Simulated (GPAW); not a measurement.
GPAW 25.7.0, DFT, PBE, plane waves, PAW datasets of gpaw-data 1.0.1: diamond, atoms displaced, 2 atoms. Basis and mesh were picked for this test and aren't claimed converged.

| Quantity | Result |
|---|---|
| cell | 2.52, 2.52, 2.52 Å; 60, 60, 60° |
| distance to the nearest atom | 1.48 to 1.48 Å |
| task | scf |
| mode.name | pw |
| mode.ecut | 500 eV |
| xc | PBE |
| k mesh | 10×10×10 |
| kpts.gamma | true |
| occupations.name | fermi-dirac |
| occupations.width | 0.001 eV |
| convergence.density (electrons an electron) | 1e-05 |
| maxiter | 150 |
| parallel.kpt | 4 |
| parallel.band | 1 |
| parallel.domain | 1 |
| parallel.sl_auto | false |
| parallel.augment_grids | true |
| eigensolver.name | dav (default) |
| eigensolver.niter | 2 (default) |
| mixer.backend | pulay (default) |
| mixer.method | separate (default) |
| mixer.beta | 0.05 (default) |
| mixer.nmaxold | 5 (default) |
| mixer.weight | 50 (default) |
| convergence.eigenstates (eV² an electron) | 4e-08 (default) |
| convergence.energy (eV an electron) | 0.0005 (default) |
| k-points after symmetry | 504 |
| bands | 8 |
| electrons | 8 |
| plane waves | 302 |
| coarse grid | 14*14*14 |
| symmetry operations | 1 |

Machine: one whole node, AMD EPYC (Zen 5), 96 cores on 1 socket, no SMT, 12 L3 cache groups; 94 cores' worth of CPU time may be used.

Each time is the median wall time of two to five repeats, run one at a time on the otherwise empty machine; start-up is included. Processes are pinned to neighbouring cores unless said otherwise. The times hold for this build (conda-forge: Open MPI, OpenMP, OpenBLAS, FFTW, ScaLAPACK, ELPA). Scratch files lie in a memory file system.

Started as
```bash
OMP_NUM_THREADS=1 mpirun -np 4 gpaw python run.py
```
(4 ranks, nbands = 8 (default)) it takes 6.1 s and 22 SCF iterations.

Estimate the wall time with nbands = 130%.

About 4.4 s (3 runs within 1 %): 1.4× as fast. The largest move is in the band solver (Davidson, Orthonormalize): 3.4 s to 1.8 s. Most of it follows the count of iterations, 22 against 14. What the program resolved moves too: bands from 8 to 6. Change in the result: energy under 0.001 meV/atom, forces (largest component) 0.39 meV/Å.
